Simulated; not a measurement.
Starting structure for the (011) surface of monoclinic ZrO2 in its 1x1 cell (cut with top plane 2 O, bottom plane 2 O), outermost plane spacing 0.16 Å in the ideal cut.

```
CELL_PARAMETERS angstrom
      5.18934     0.00000     0.00000
      0.90354     7.45598     0.00000
      0.00000     0.00000    30.00000
ATOMIC_POSITIONS crystal
  O  0.00676 0.98419 0.27340
  O  0.38915 0.37975 0.27866
  Zr 0.66003 0.57883 0.28207
  O  0.48292 0.85495 0.28476
  Zr 0.65249 0.12211 0.29296
  O  0.85103 0.33257 0.31065
  O  0.97685 0.65593 0.31658
  Zr 0.17539 0.86639 0.33427
  O  0.34496 0.13355 0.34247
  Zr 0.16786 0.40967 0.34515
  O  0.43873 0.60875 0.34856
  O  0.82113 0.00431 0.35383
  O  0.92070 0.47844 0.39766
  O  0.30310 0.87400 0.40292
  Zr 0.57397 0.07308 0.40633
  O  0.39687 0.34920 0.40901
  Zr 0.56644 0.61636 0.41721
  O  0.76498 0.82682 0.43491
  O  0.89080 0.15018 0.44083
  Zr 0.08934 0.36064 0.45853
  O  0.25891 0.62780 0.46673
  Zr 0.08180 0.90392 0.46941
  O  0.35268 0.10300 0.47282
  O  0.73507 0.49856 0.47809
  O  0.83464 0.97269 0.52191
  O  0.21704 0.36825 0.52718
  Zr 0.48792 0.56733 0.53059
  O  0.31081 0.84345 0.53327
  Zr 0.48038 0.11061 0.54147
  O  0.67892 0.32107 0.55917
  O  0.80474 0.64443 0.56509
  Zr 0.00328 0.85489 0.58279
  O  0.17285 0.12205 0.59099
  Zr 0.99575 0.39817 0.59367
  O  0.26662 0.59725 0.59708
  O  0.64902 0.99281 0.60234
  O  0.74859 0.46694 0.64617
  O  0.13099 0.86250 0.65144
  Zr 0.40186 0.06158 0.65485
  O  0.22476 0.33770 0.65753
  Zr 0.39432 0.60486 0.66573
  O  0.59286 0.81532 0.68342
  O  0.71869 0.13868 0.68935
  Zr 0.91723 0.34914 0.70704
  O  0.08679 0.61630 0.71524
  Zr 0.90969 0.89242 0.71793
  O  0.18056 0.09150 0.72134
  O  0.56296 0.48706 0.72660
```

The numbers are results of PBE (plane waves to 420 eV, PAW), not measurements.

Slab: 48 atoms, O32Zr16, 13.6 Å thick at the start; k 5x4x1, smearing 0.025 eV, dipole-corrected; all atoms relaxed; symmetry of the start imposed; no spin, no spin-orbit, no U.

### Question
Which atoms move most when this structure relaxes, how far, and what energy is gained?

### Answer
the energy falls by 3.06 eV. Moves over a fifth of the largest (Å, atoms counted from 1):

```
atom     Δx     Δy     Δz
----  -----  -----  -----
Zr3   -0.08   0.01   0.32
Zr46   0.08  -0.01  -0.32
Zr8   -0.03   0.12  -0.22
Zr41   0.03  -0.12   0.22
O2     0.18  -0.03   0.02
O47   -0.18   0.03  -0.02
O7     0.11  -0.04  -0.13
O42   -0.11   0.04   0.13
O1    -0.10   0.08  -0.02
O48    0.10  -0.08   0.02
O6     0.11   0.01  -0.03
O43   -0.11  -0.01   0.03
O4     0.09  -0.03   0.00
O45   -0.09   0.03   0.00
Zr5    0.02  -0.03   0.06
O12    0.01   0.07   0.01
O37   -0.01  -0.07  -0.01
Zr44  -0.02   0.03  -0.06
```

Path of the relaxation:

```json
[
 {"step": "1", "E − E_final (eV)": "3.064", "largest force component (eV/Å)": "3.674"},
 {"step": "2", "E − E_final (eV)": "0.609", "largest force component (eV/Å)": "1.132"},
 {"step": "3", "E − E_final (eV)": "0.162", "largest force component (eV/Å)": "0.388"},
 {"step": "5", "E − E_final (eV)": "0.009", "largest force component (eV/Å)": "0.083"},
 {"step": "6", "E − E_final (eV)": "0.002", "largest force component (eV/Å)": "0.114"},
 {"step": "7", "E − E_final (eV)": "0.000", "largest force component (eV/Å)": "0.043"},
 {"step": "8", "E − E_final (eV)": "0.000", "largest force component (eV/Å)": "0.009"}
]
```
